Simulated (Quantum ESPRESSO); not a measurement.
# A self-consistent single point of SrCd11 (I4_1/amd, 24 atoms in the cell) with Quantum ESPRESSO

Method of the run: PBEsol, GBRV 1.5 ultrasoft (PBESOL) pseudopotentials (plane waves; Quantum ESPRESSO).

This input was run:

```fortran
&control
  calculation = 'scf'
  prefix = 'run'
  outdir = './tmp/'
  pseudo_dir = './'
  verbosity = 'high'
  tprnfor = .true.
  tstress = .true.
/
&system
  ibrav = 0
  nat = 24
  ntyp = 2
  ecutwfc = 40
  ecutrho = 200
  occupations = 'smearing'
  smearing = 'marzari-vanderbilt'
  degauss = 0.0147
/
&electrons
  conv_thr = 1.0d-9
/
ATOMIC_SPECIES
Sr    87.6200  sr_pbesol_v1.uspp.F.UPF
Cd   112.4140  cd_pbesol_v1.uspp.F.UPF
CELL_PARAMETERS angstrom
  -5.9027940000     5.9027940000     3.7860190000
   5.9027940000    -5.9027940000     3.7860190000
   5.9027940000     5.9027940000    -3.7860190000
ATOMIC_POSITIONS crystal
Sr    0.5000000000    0.5000000000    0.0000000000
Sr    0.2500000000    0.7500000000    0.5000000000
Cd    0.4292000000    0.8454500000    0.1749300000
Cd    0.5954500000    0.9205200000    0.9162500000
Cd    0.6705200000    0.2542700000    0.8250700000
Cd    0.0042700000    0.6792000000    0.0837500000
Cd    0.3208000000    0.9957300000    0.9162500000
Cd    0.1545500000    0.5708000000    0.8250700000
Cd    0.0794800000    0.4045500000    0.0837500000
Cd    0.7457300000    0.3294800000    0.1749300000
Cd    0.3208000000    0.4045500000    0.3250700000
Cd    0.1545500000    0.3294800000    0.5837500000
Cd    0.0794800000    0.9957300000    0.6749300000
Cd    0.7457300000    0.5708000000    0.4162500000
Cd    0.4292000000    0.2542700000    0.5837500000
Cd    0.5954500000    0.6792000000    0.6749300000
Cd    0.6705200000    0.8454500000    0.4162500000
Cd    0.0042700000    0.9205200000    0.3250700000
Cd    0.8750000000    0.1250000000    0.7500000000
Cd    0.8750000000    0.6250000000    0.7500000000
Cd    0.3750000000    0.1250000000    0.2500000000
Cd    0.8750000000    0.1250000000    0.2500000000
Cd    0.7500000000    0.2500000000    0.5000000000
Cd    0.0000000000    0.0000000000    0.0000000000
K_POINTS automatic
3 3 3  0 0 0
```

Log, with long lists cut:

```
     Message from routine setup:
     using ibrav=0 with symmetry is DISCOURAGED, use correct ibrav instead
     G-vector sticks info
     --------------------
     sticks:   dense  smooth     PW     G-vecs:    dense   smooth      PW
     Sum        3575    2867    795               169809   121809   17411

     bravais-lattice index     =            0
     lattice parameter (alat)  =      17.3217  a.u.
     unit-cell volume          =    3560.8578 (a.u.)^3
     number of atoms/cell      =           24
     number of atomic types    =            2
     number of electrons       =       284.00
     number of Kohn-Sham states=          170
     kinetic-energy cutoff     =      40.0000  Ry
     charge density cutoff     =     200.0000  Ry
     scf convergence threshold =      1.0E-09
     mixing beta               =       0.7000
     number of iterations used =            8  plain     mixing
     Exchange-correlation= SLA  PW   PSX  PSC
                           (   1   4  10   8   0   0   0)

     crystal axes: (cart. coord. in units of alat)
               a(1) = (  -0.643971   0.643971   0.413040 )
               a(2) = (   0.643971  -0.643971   0.413040 )
               a(3) = (   0.643971   0.643971  -0.413040 )

     reciprocal axes: (cart. coord. in units 2 pi/alat)
               b(1) = (  0.000000  0.776432  1.210538 )
               b(2) = (  0.776432  0.000000  1.210538 )
               b(3) = (  0.776432  0.776432  0.000000 )

     ./sr_pbesol_v1.uspp.F.UPF
     Pseudo is Ultrasoft + core correction, Zval = 10.0
     Using radial grid of  883 points,  6 beta functions with:
     Q(r) pseudized with  6 coefficients,  rinner =    1.400   1.400   1.400
                                                       1.400   1.400

     ./cd_pbesol_v1.uspp.F.UPF
     Pseudo is Ultrasoft + core correction, Zval = 12.0
     Using radial grid of  889 points,  6 beta functions with:
   [... lines left out ...]
        20        Cd     tau(  20) = (  0.8750000  0.6250000  0.7500000  )
        21        Cd     tau(  21) = (  0.3750000  0.1250000  0.2500000  )
        22        Cd     tau(  22) = (  0.8750000  0.1250000  0.2500000  )
        23        Cd     tau(  23) = (  0.7500000  0.2500000  0.5000000  )
        24        Cd     tau(  24) = (  0.0000000  0.0000000  0.0000000  )

     number of k points=     6  Marzari-Vanderbilt smearing, width (Ry)=  0.0147
                       cart. coord. in units 2pi/alat
        k(    1) = (   0.0000000   0.0000000   0.0000000), wk =   0.0740741
        k(    2) = (   0.2588107   0.2588107   0.0000000), wk =   0.2962963
        k(    3) = (   0.2588107   0.0000000   0.4035125), wk =   0.5925926
        k(    4) = (   0.5176214   0.2588107   0.4035125), wk =   0.5925926
        k(    5) = (  -0.0000000  -0.0000000   0.8070251), wk =   0.1481481
        k(    6) = (  -0.0000000   0.5176214  -0.0000000), wk =   0.2962963

     Dense  grid:   169809 G-vectors     FFT dimensions: (  80,  80,  80)

     Smooth grid:   121809 G-vectors     FFT dimensions: (  72,  72,  72)

     Initial potential from superposition of free atoms

     starting charge     272.9376, renormalised to     284.0000

     negative rho (up, down):  5.927E-01 0.000E+00
     Self-consistent Calculation

     iteration #  1     ecut=    40.00 Ry     beta= 0.70
     Davidson diagonalization with overlap

---- Real-time Memory Report at c_bands before calling an iterative solver
           653 MiB given to the printing process from OS
           482 MiB allocation reported by mallinfo(arena+hblkhd)
------------------
     ethr =  1.00E-02,  avg # of iterations =  2.0

     negative rho (up, down):  5.571E-01 0.000E+00

     total energy              =   -2657.59466558 Ry
     estimated scf accuracy    <       3.51678388 Ry

     iteration #  2     ecut=    40.00 Ry     beta= 0.70
     Davidson diagonalization with overlap

---- Real-time Memory Report at c_bands before calling an iterative solver
          1057 MiB given to the printing process from OS
           505 MiB allocation reported by mallinfo(arena+hblkhd)
------------------
     ethr =  1.24E-03,  avg # of iterations =  2.0

     negative rho (up, down):  5.794E-01 0.000E+00

     total energy              =   -2658.82788581 Ry
   [... lines left out ...]
     estimated scf accuracy    <       0.06092053 Ry

   [... 6 blocks of this kind left out ...]

     iteration # 10     ecut=    40.00 Ry     beta= 0.70
     Davidson diagonalization with overlap

---- Real-time Memory Report at c_bands before calling an iterative solver
          1082 MiB given to the printing process from OS
           535 MiB allocation reported by mallinfo(arena+hblkhd)
------------------
     ethr =  5.54E-11,  avg # of iterations =  5.3

     negative rho (up, down):  5.906E-01 0.000E+00

     total energy              =   -2659.06459166 Ry
     estimated scf accuracy    <       0.00000002 Ry

     iteration # 11     ecut=    40.00 Ry     beta= 0.70
     Davidson diagonalization with overlap

---- Real-time Memory Report at c_bands before calling an iterative solver
          1082 MiB given to the printing process from OS
           535 MiB allocation reported by mallinfo(arena+hblkhd)
------------------
     ethr =  6.82E-12,  avg # of iterations =  4.7

     negative rho (up, down):  5.906E-01 0.000E+00
     End of self-consistent calculation

          k = 0.0000 0.0000 0.0000 ( 15279 PWs)   bands (ev):

   -24.2500 -24.2500  -6.2880  -6.2880  -6.2856  -6.2856  -6.2825  -6.2823
     1.5890   1.6122   1.6339   1.6339   1.6962   1.7450   1.7523   1.7523
     1.7828   1.8095   1.8319   1.8701   1.8849   1.8849   1.9634   1.9666
   [... 19 lines left out ...]

     occupation numbers
     1.0000   1.0000   1.0000   1.0000   1.0000   1.0000   1.0000   1.0000
     1.0000   1.0000   1.0000   1.0000   1.0000   1.0000   1.0000   1.0000
     1.0000   1.0000   1.0000   1.0000   1.0000   1.0000   1.0000   1.0000
   [... 19 lines left out ...]

          k = 0.2588 0.2588 0.0000 ( 15212 PWs)   bands (ev):

   -24.2500 -24.2500  -6.2875  -6.2875  -6.2863  -6.2863  -6.2824  -6.2823
     1.6210   1.6218   1.6358   1.6387   1.7224   1.7494   1.7542   1.7583
     1.8090   1.8227   1.8441   1.8513   1.8604   1.8684   1.9239   1.9334
   [... 19 lines left out ...]

     occupation numbers
     1.0000   1.0000   1.0000   1.0000   1.0000   1.0000   1.0000   1.0000
     1.0000   1.0000   1.0000   1.0000   1.0000   1.0000   1.0000   1.0000
     1.0000   1.0000   1.0000   1.0000   1.0000   1.0000   1.0000   1.0000
   [... 19 lines left out ...]

   [... 4 blocks of this kind left out ...]

     the Fermi energy is    11.7071 ev

!    total energy              =   -2659.06459167 Ry
     estimated scf accuracy    <          9.1E-10 Ry
     smearing contrib. (-TS)   =      -0.00126127 Ry
     internal energy E=F+TS    =   -2659.06333040 Ry

     The total energy is F=E-TS. E is the sum of the following terms:
     one-electron contribution =    -519.55797850 Ry
     hartree contribution      =     535.58012444 Ry
     xc contribution           =    -895.52727211 Ry
     ewald contribution        =   -1779.55820424 Ry

     convergence has been achieved in  11 iterations

     negative rho (up, down):  5.906E-01 0.000E+00

     Forces acting on atoms (cartesian axes, Ry/au):

     atom    1 type  1   force =    -0.00000000   -0.00000000    0.00000000
     atom    2 type  1   force =     0.00000000    0.00000000    0.00000000
   [... lines left out ...]
     atom   13 type  2   force =    -0.00033837    0.00102173    0.00171739
     atom   14 type  2   force =    -0.00102173   -0.00033837    0.00171739
     atom   15 type  2   force =     0.00033837    0.00102173   -0.00171739
     atom   16 type  2   force =     0.00102173   -0.00033837   -0.00171739
     atom   17 type  2   force =    -0.00033837   -0.00102173   -0.00171739
     atom   18 type  2   force =    -0.00102173    0.00033837   -0.00171739
     atom   19 type  2   force =    -0.00000000    0.00000000   -0.00000000
     atom   20 type  2   force =     0.00000000    0.00000000    0.00000000
     atom   21 type  2   force =     0.00000000   -0.00000000   -0.00000000
     atom   22 type  2   force =    -0.00000000   -0.00000000   -0.00000000
     atom   23 type  2   force =     0.00000000    0.00000000    0.00000000
     atom   24 type  2   force =    -0.00000000    0.00000000    0.00000000

     Total force =     0.008107     Total SCF correction =     0.000124

     negative rho (up, down):  5.906E-01 0.000E+00
          total   stress  (Ry/bohr**3)                   (kbar)     P=        6.55
   0.00001475  -0.00000000  -0.00000000            2.17       -0.00       -0.00
   0.00000000   0.00001475   0.00000000            0.00        2.17        0.00
  -0.00000000   0.00000000   0.00010416           -0.00        0.00       15.32

   JOB DONE.
```

The run converged in 11 iterations.

The starting cell comes from a database of computed structures (which also holds hypothetical and non-ambient phases and stackings), without a prior relaxation at this level. Its lattice was rescaled by a random factor within 2.5 % of one.

Cost on one core of a shared machine: roughly 20 min.
